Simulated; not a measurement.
The parent structure is AlAs in the zinc blende structure (space group F-43m, No. 216; a = 5.728 Å). Axes: x, y, z lie along the cube axes.

Calculations: plane-wave PAW DFT at the PBE level (unnamed code 420 eV), no spin-orbit coupling, earlier PAW set.

Before the change:

* **Valence-band top at Γ**: 0.00, 0.00, 0.00 eV
* **Band gap**: 1.50 eV
* **Shortest interatomic distance**: 2.480 Å

The change: a free-standing slab of 6 layers (12 atoms, 2 a layer) is cut normal to [110], with 15 Å of vacuum and the in-plane cell held at bulk.

What does the calculation give for the valence-band top at Γ after the change?

The valence-band top at Γ (three highest levels, from the VBM) goes from 0.00, 0.00, 0.00 eV to 0.00, -0.18, -0.26 eV.

How does this affect the band gap?

The band gap decreases by 0.440 eV, from 1.50 eV to 1.07 eV.

How does this affect the excess energy per area of both faces?

The excess energy per area of both faces (slab less bulk energy over the cell's area: twice a surface energy) is 1.42 J/m².

How does this affect the shortest interatomic distance?

The shortest interatomic distance falls by 0.036 Å, from 2.480 Å to 2.444 Å.

Slab and bulk use different k-meshes, which limits the precision of the excess energy. No phonon test of stability was made.
